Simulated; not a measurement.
## Cs2AgBiBr6: pressure series

The reference is Cs₂AgBiBr₆ (space group Fm-3m, No. 225; a = 11.477 Å).

Cell and atoms are relaxed at each pressure.

Level of theory: plane-wave PAW DFT at the PBE level (unnamed code 420 eV), scalar-relativistic without spin-orbit coupling, earlier PAW set.

| change | width of the top valence band | volume per atom |
|---|---|---|
| base | 1.05 eV | 37.79 Å³ |
| pressure −2 GPa | 0.63 eV | 44.42 Å³ |
| pressure −1 GPa | 0.89 eV | 40.09 Å³ |
| pressure 1.8 GPa | 1.26 eV | 35.20 Å³ |
| pressure 4.2 GPa | 1.48 eV | 32.92 Å³ |
| pressure 9 GPa | 1.82 eV | 30.01 Å³ |
| pressure 18 GPa | 2.32 eV | 26.78 Å³ |
| pressure 30 GPa | 2.76 eV | 24.20 Å³ |
| pressure 45 GPa | – | 22.11 Å³ |
| pressure 60 GPa | – | 20.62 Å³ |

The mesh was chosen for an insulator and is coarse for the gapless case. With Bi present, leaving out spin-orbit coupling can change the band edges. The levels and masses belong to the bands next to the band gap. Load acts through the strain it causes; cell and atoms are relaxed under it. Whether these cells are dynamically stable was not tested. Competing high-pressure phases were not computed. No Hubbard U is applied, and correlation can decide whether such a compound is a metal. The final runs are not spin-polarised.
